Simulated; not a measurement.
A stack in vacuum: Hf-slab (2×2) on MoTe2 (√3×√3), started at parallel, shifted by (2/3,1/3) (MoTe2 trigonal-prismatic (1H); layers strained to one cell); the local minimum reached from a spacing of 2.9 Å, and another start can end elsewhere.

All values below come from PBE+D3(BJ) (plane waves to 420 eV, PAW). No spin–orbit coupling; the runs are not spin-polarised; with elements this heavy it can move edges by tenths of an eV. Its k-point mesh 6×6×1, Fermi–Dirac width 0.05 eV. A dipole correction is on.

Task: Predict its spacing, binding and band alignment.

Result: The gap between facing atomic planes is 2.58 Å and the step of the vacuum level across the stack (top less bottom) is +0.35 eV. The in-plane strain of Hf-slab against the same thin slab relaxed alone is -3.7 % and the interaction energy of the frozen layers comes out as -113.8 meV/Å². The interaction energy without the D3 term at this geometry is -55.6 meV/Å², the work functions of the lower and upper faces is 4.08 and 4.43 eV and the estimate of the barrier from a rigid shift of the sheet's edges comes out as withheld, since binding this strong or this close can mix the sheet's bands with the metal's. The work function of the free Hf-slab face is 4.50 eV and the electron barrier by the Schottky–Mott rule, from the layers frozen as in the stack is 0.90 eV.
